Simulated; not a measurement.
The structure below was relaxed with DFT with PBEsol, PAW potentials and a 420 eV plane-wave cutoff, without spin-orbit coupling.

```
CELL_PARAMETERS angstrom
      5.09226     0.00000     0.00000
      0.00000     8.18699     0.00000
     -1.60068     0.00000     9.42306
ATOMIC_POSITIONS crystal
  Cs 0.26418 0.00000 0.24023
  Cs 0.73582 0.00000 0.75977
  Cs 0.00000 0.50000 0.50000
  K  0.50000 0.50000 0.00000
```

Task: Find the space group and the Wyckoff positions.

Result: Space group P2/m (No. 10); a = 5.092 Å, b = 8.187 Å, c = 9.558 Å, α = 90.00°, β = 99.64°, γ = 90.00°

```csv
atom,site,symmetry,x,y,z
Cs,2m,m,0.2642,0.0000,0.2402
Cs,1f,2/m,0.0000,0.5000,0.5000
K,1e,2/m,0.5000,0.5000,0.0000
```

Task: Describe the coordination.

Result: The crystal has 4 atoms in its conventional cell. Lattice parameters: a = 5.092 Å, b = 8.187 Å, c = 9.558 Å, α = 90.00°, β = 99.64°, γ = 90.00°. Cs1 has 6 Cs at 4.918–5.141 Å and 1 Cs at 5.527 Å and 2 Cs at 5.818 Å and 2 K at 4.939 Å and 2 K at 5.846 Å. Cs2 is coordinated by 2 K at 5.025 Å and 2 K at 5.779 Å and 6 Cs at 5.084–5.092 Å and 4 Cs at 5.818 Å. K sees 6 Cs at 4.939–5.025 Å and 6 Cs at 5.779–5.846 Å and 2 K at 5.092 Å. (Neighbours are listed out to 5.846 Å; Cs1 has one more Cs slightly farther away.)

These are small ordered cells, not random alloys; other orderings at the same x differ. Whether these cells are dynamically stable was not tested. The cell was made from K by this change: x(Cs) = 0.75, 4 atoms, P2/m.
